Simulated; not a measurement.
The reference is Y in the hcp (Mg type) structure (space group P6_3/mmc, No. 194; relaxed with 0.1 eV smearing).

```
Y
1.0
    3.65235     0.00000     0.00000
   -1.82617     3.16303     0.00000
    0.00000     0.00000     5.70294
Y
2
Cartesian
  1.82617   1.05434   4.27720
  0.00000   2.10868   1.42573
```

Cartesian axes are those of the cell as printed.

Method: plane-wave PAW DFT at the PBE level (unnamed code 420 eV), no SOC.

Now apply this change: uniaxial strain ε_xx = +1.00 %, all other strain components held at zero; the atoms relax in the strained cell.

Q: Predict the stress tensor and what it implies for the stiffness.

A: Stress of the strained cell less that of the base (GPa, compression positive):
```
   -0.7     0.0     0.0
    0.0    -0.3     0.0
    0.0     0.0    -0.2
```

Then −Δσ_ii/ε with ε = 0.0100 gives relaxed-ion elastic constants: C11 ≈ 72 GPa and C12 ≈ 25 GPa.

No phonon test of stability was made. The final runs are not spin-polarised.
